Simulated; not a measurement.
Starting structure for Cl on the 1x1 (0001) surface of hexagonal WC (cut with top plane W), one in a 1x1 cell, started at the site 'bridge W-W (span 2.9 Å)'.

Host crystal: hexagonal WC, a metal or without a clear band gap (PBE).

```
CELL_PARAMETERS angstrom
      2.92206     0.00000     0.00000
     -1.46103     2.53057     0.00000
      0.00000     0.00000    28.00000
ATOMIC_POSITIONS crystal
  W  0.00000 0.00000 0.34912
  C  0.66667 0.33333 0.39763
  W  0.00000 0.00000 0.44911
  C  0.66667 0.33333 0.50000
  W  0.00000 0.00000 0.55089
  C  0.66667 0.33333 0.60237
  W  0.00000 0.00000 0.65088
  Cl 0.00000 0.50000 0.73231
```

These are PBE (plane waves to 420 eV, PAW) values and carry that method's errors.

Model: 8-atom slab, 8.4 Å thick at the start under the adsorbate (thin: gaps and levels are the slab's own), 12x12x1 mesh, Fermi-Dirac 0.1 eV, dipole correction, 3 atoms held, the rest relaxed; held to the start's symmetry, so lower structures may exist; no spin, no spin-orbit, no U, no dispersion correction. Held atoms (counted from 1): 1, 2, 3.

Task: Which atoms move most when this structure relaxes, how far, and what energy is gained?

Result: the energy falls by 0.55 eV. At the end it is bonded to 3 W. In PBE it is, or lies within 0.03 eV of, the lowest of the starts that converged. Moves over a fifth of the largest (Å, atoms counted from 1):

| atom | Δx | Δy | Δz |
|---|---|---|---|
| Cl8 | 0.73 | 0.42 | -0.35 |

Path of the relaxation:

```tsv
step	E − E_final (eV)	largest force component (eV/Å)
1	0.549	2.036
2	0.263	0.864
3	0.234	0.194
4	0.200	0.276
6	0.038	0.294
7	0.017	0.274
8	0.000	0.069
9	0.000	0.003
```
